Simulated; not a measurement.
The parent structure is an 8-atom supercell of BAs in the zinc blende structure (space group F-43m, No. 216) at its relaxed geometry.

```yaml
crystal:
  lattice:
    - [-4.80934, 0.00000, 0.00000]
    - [0.00000, 0.00000, 4.80934]
    - [0.00000, 4.80934, 0.00000]
  atoms:
    - { symbol: As, position: [0.25000, 0.75000, 0.75000] }
    - { symbol: As, position: [0.75000, 0.75000, 0.25000] }
    - { symbol: As, position: [0.75000, 0.25000, 0.75000] }
    - { symbol: As, position: [0.25000, 0.25000, 0.25000] }
    - { symbol: B, position: [0.00000, 0.00000, 0.00000] }
    - { symbol: B, position: [0.50000, 0.00000, 0.50000] }
    - { symbol: B, position: [0.50000, 0.50000, 0.00000] }
    - { symbol: B, position: [0.00000, 0.50000, 0.50000] }
```

All numbers come from PBE, without spin-orbit coupling.

Base values:

The pressure is 0.0 GPa.

It is then changed as follows: a neutral H interstitial (started at the tetrahedral site between four As atoms, at fractional position [0, 0, 0.5], 2.08 Å from the nearest host atom), atoms relaxed at fixed cell, starting from a slightly rattled geometry.

Task: What does the calculation give for the largest displacement of a host atom from its site in the perfect cell after the change?

Result: The largest displacement of a host atom from its site in the perfect cell amounts to 0.00 Å.

Task: What does the calculation give for the pressure after the change?

Result: The pressure goes from zero to 3.3 GPa.

BAs itself is non-magnetic; the cell with H was started with all moments parallel. In so small a cell the defect repeats every few ångströms: this is an ordered compound, not a dilute defect. The mesh was chosen for an insulator and is coarse for the gapless case. The defect cell is spin-polarised and ends with 0.5 μB, a fractional moment that hangs on the mesh and smearing.
